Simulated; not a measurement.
## GaN (I-4m2): band-edge transport data

Input:

```yaml
crystal:
  lattice:
    - [0.00000, 2.16648, 2.54252]
    - [2.16648, 0.00000, 2.54252]
    - [2.16648, 2.16648, 0.00000]
  atoms:
    - { symbol: Ga, position: [0.00000, 0.00000, 0.00000] }
    - { symbol: N, position: [0.25000, 0.25000, 0.25000] }
```

All values below come from PBE with spin-orbit coupling, rigid bands (plane waves, PAW). Condition of this run: uniaxial stress along [001] of -28 GPa (compression positive) (the target of the relaxation). Cell: cell and atoms relaxed with PBEsol, then loaded as said.

The band gap is 0.98 eV and the electron conductivity mass (300 K, dilute) is 0.114 (x), 0.114 (y), 0.157 (z) mₑ. The hole conductivity mass (300 K, dilute) is 0.58 (x), 0.58 (y), 1.04 (z) mₑ and the effective density of states N_c (300 K) comes out as 1.1e18 cm⁻³. The effective density of states N_v (300 K) is 1.0e20 cm⁻³, the density-of-states mass, electrons is 0.125 mₑ and the density-of-states mass, holes comes out as 2.5 mₑ. The Seebeck coefficient, n-type 1e19 cm⁻³, 300 K is -79 μV/K and the best n-type power factor at 300 K for τ = 10 fs (best axis; densities from 1e16 to 1e21 cm⁻³ tried, whether or not they can be reached) comes out as 1.46 μW/(cm·K²) at 3e18 cm⁻³. The Seebeck coefficient, p-type 1e19 cm⁻³, 300 K comes out as 411 μV/K and the best p-type power factor at 300 K for τ = 10 fs (best axis; densities from 1e16 to 1e21 cm⁻³ tried, whether or not they can be reached) is 26 μW/(cm·K²) at 3e20 cm⁻³.

Rigid bands; masses and Seebeck coefficients take one relaxation time τ for all states and one kind of carrier; polarons and phonon drag are left out. Geometry: cell and atoms relaxed with PBEsol.
